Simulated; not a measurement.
System: Li₂CN₂ (I4/mmm, No. 139, 5 atoms in the cell; start COD 4031435). Method: G0W0@PBEsol (plane waves, hard PAW, contour deformation, complete-basis limit).

Run with largest k mesh 8×8×8 (not extrapolated in the mesh).

Cell (measured lattice):

Li₂CN₂ is taken in the tetragonal space group I4/mmm (No. 139), Pearson symbol tI10. Conventional cell: a = b = 3.6870 Å, c = 8.6680 Å, α = β = γ = 90.00°. N on 4e is coordinated by 1 C at 1.230 Å and 4 Li at 2.068 Å. C on 2a sees 2 N at 1.230 Å (linear). Li on 4d is surrounded by 4 N at 2.068 Å. (Neighbours: up to the widest gap in distance over summed covalent radii, below 1.35, at either atom; cation-cation and far metal-metal contacts left out.)
(The calculation used a cell of 5 atoms; values per cell refer to that cell.)

**Question.** Give the computed band gap.

**Answer.** 
* **band gap**: 6.14 eV (direct)

Note: the file's cell can be that of a phase stable at another temperature; cell and atoms aren't relaxed at this level; the gap holds a correction of +0.50 eV to the complete basis.

Static lattice: no zero-point or thermal effects.
